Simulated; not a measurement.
Starting structure for CO on the 1x1 (111) surface of fcc Pd, one in a 2x2 cell, started at the site 'bridge Pd-Pd (span 2.8 Å)'.

```xyz
18
Lattice="5.5772 0.0000 0.0000 -2.7886 4.8300 0.0000 0.0000 0.0000 26.0000" Properties=species:S:1:pos:R:3 pbc="T T T"
Pd     0.0000     1.6100     9.5922
Pd    -1.3943     4.0250     9.5922
Pd     2.7886     1.6100     9.5922
Pd     1.3943     4.0250     9.5922
Pd     1.3943     0.8050    11.8697
Pd     0.0000     3.2200    11.8697
Pd     4.1829     0.8050    11.8697
Pd     2.7886     3.2200    11.8697
Pd     0.0000     0.0000    14.1303
Pd    -1.3943     2.4150    14.1303
Pd     2.7886     0.0000    14.1303
Pd     1.3943     2.4150    14.1303
Pd     0.0000     1.6100    16.4078
Pd    -1.3943     4.0250    16.4078
Pd     2.7886     1.6100    16.4078
Pd     1.3943     4.0250    16.4078
C      0.6972     0.4025    18.6878
O      0.6972     0.4025    19.8378
```

These are PBE (plane waves to 420 eV, PAW) values and carry that method's errors.

Slab: 18 atoms, 6.8 Å thick at the start under the adsorbate (thin: gaps and levels are the slab's own); k 6x6x1, smearing 0.1 eV, dipole-corrected; 8 atoms held, the rest relaxed; start symmetry kept, larger cells not searched; no spin, no spin-orbit, no U, no dispersion correction. Held atoms (counted from 1): 1, 2, 3, 4, 5, 6, 7, 8.

Problem. Which atoms move most when this structure relaxes, how far, and what energy is gained?

Solution. the energy falls by 1.51 eV. At the end it is bonded to 3 Pd. In PBE it is, or lies within 0.03 eV of, the lowest of the starts that converged. Moves over a fifth of the largest (Å, atoms counted from 1):

```csv
atom,Δx,Δy,Δz
C17,0.69,0.40,-0.90
O18,0.69,0.40,-0.87
```

Path of the relaxation:

```json
[
 {"step": "1", "E − E_final (eV)": "1.511", "largest force component (eV/Å)": "0.797"},
 {"step": "3", "E − E_final (eV)": "0.545", "largest force component (eV/Å)": "2.478"},
 {"step": "5", "E − E_final (eV)": "0.187", "largest force component (eV/Å)": "0.750"},
 {"step": "9", "E − E_final (eV)": "0.142", "largest force component (eV/Å)": "0.206"},
 {"step": "10", "E − E_final (eV)": "0.136", "largest force component (eV/Å)": "0.242"},
 {"step": "12", "E − E_final (eV)": "0.085", "largest force component (eV/Å)": "0.325"},
 {"step": "14", "E − E_final (eV)": "0.006", "largest force component (eV/Å)": "0.161"},
 {"step": "16", "E − E_final (eV)": "0.000", "largest force component (eV/Å)": "0.008"}
]
```
